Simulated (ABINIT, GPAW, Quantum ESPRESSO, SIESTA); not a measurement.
One structure in several programs: MgS (Fm-3m, 2 atoms in the cell)

Self-consistent single point with Γ as the only k-point, which is far too coarse for this crystal's pressure.

```yaml
crystal:
  lattice:
    - [0.00000, 2.61924, 2.61924]
    - [2.61924, 0.00000, 2.61924]
    - [2.61924, 2.61924, 0.00000]
  atoms:
    - { symbol: Mg, position: [0.00000, 0.00000, 0.00000] }
    - { symbol: S, position: [0.50000, 0.50000, 0.50000] }
```

Shared settings, as Quantum ESPRESSO writes them: occupations = smearing; smearing = fd; degauss = 0.00147 Ry; K_POINTS = automatic 1 1 1 0 0 0. Potentials and cutoffs stand in the table.

```json
[
 {"code": "SIESTA", "model": "GGA PBE, numerical atomic orbitals DZP, PseudoDojo PBE standard norm-conserving potentials (rewritten from UPF to PSML)", "pressure (GPa)": "55.24", "cutoff": "grid 300 Ry"},
 {"code": "GPAW", "model": "PBE, GPAW PAW datasets PBE (gpaw-data 1.0.1)", "pressure (GPa)": "49.55", "cutoff": "850 eV"},
 {"code": "ABINIT", "model": "PBE, norm-conserving pseudopotentials (PseudoDojo nc-sr-05 PBE standard)", "pressure (GPa)": "49.29", "cutoff": "42 Ha"},
 {"code": "Quantum ESPRESSO", "model": "PBE, SSSP 1.1.2 efficiency (PBE) pseudopotentials", "pressure (GPa)": "48.96", "cutoff": "40 Ry"}
]
```

The spread over the programs that give each value: pressure within 6.28 GPa.

SIESTA uses small atom-centred bases, whose incompleteness enters pressures, forces and empty levels differently from a plane-wave cutoff. With Γ alone, SIESTA's pressure lies 5.95 GPa from the median of the plane-wave programs; on the base mesh below, it lies within 1 GPa of each of them.

On the base mesh (7 7 7 0 0 0) the same programs gave: Quantum ESPRESSO pressure -0.68 GPa; ABINIT pressure -0.32 GPa; GPAW pressure -0.45 GPa; SIESTA pressure -0.15 GPa.

The large pressures in the table are therefore an artefact of sampling Γ alone, not the pressure of MgS in this cell. All four programs share this artefact, so their rough agreement at equal settings doesn't show that the mesh is converged.

The starting cell comes from a database of computed structures (which also holds hypothetical and non-ambient phases and stackings), without a prior relaxation at this level. Its lattice was rescaled by a random factor within 2.5 % of one.

Left out of this page: CP2K (on another mesh); Elk and FLEUR (not drawn, or without a comparable value).
